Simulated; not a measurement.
Consider the following.

End structure of the (001) surface of TaAs in its 1x1 cell (cut with top plane As, bottom plane Ta), outermost plane spacing 0.97 Å in the ideal cut:

```yaml
crystal:
  lattice:
    - [3.46288, 0.00000, 0.00000]
    - [0.00000, 3.46288, 0.00000]
    - [0.00000, 0.00000, 26.00000]
  atoms:
    - { symbol: Ta, position: [0.00000, 0.50000, 0.31703] }
    - { symbol: As, position: [0.50000, 0.00000, 0.34634] }
    - { symbol: Ta, position: [0.00000, 0.00000, 0.42342] }
    - { symbol: As, position: [0.50000, 0.50000, 0.46104] }
    - { symbol: Ta, position: [0.50000, 0.00000, 0.53647] }
    - { symbol: As, position: [0.00000, 0.50000, 0.57470] }
    - { symbol: Ta, position: [0.50000, 0.50000, 0.65034] }
    - { symbol: As, position: [0.00000, 0.00000, 0.69067] }
```

Model: 8-atom slab, As4Ta4, 9.8 Å thick at the start (thin: gaps and levels are the slab's own), 11x11x1 mesh, Fermi-Dirac 0.1 eV, dipole correction, single point; on the structure that PBE left under its start's symmetry; no spin, no spin-orbit, no U.

**Question.** Give the surface energy (mean of two unlike faces) at the level r2SCAN, at the PBE geometry.

**Answer.** 144 meV/Å²

**Question.** What work function of the top face does r2SCAN, at the PBE geometry give?

**Answer.** 5.41 eV
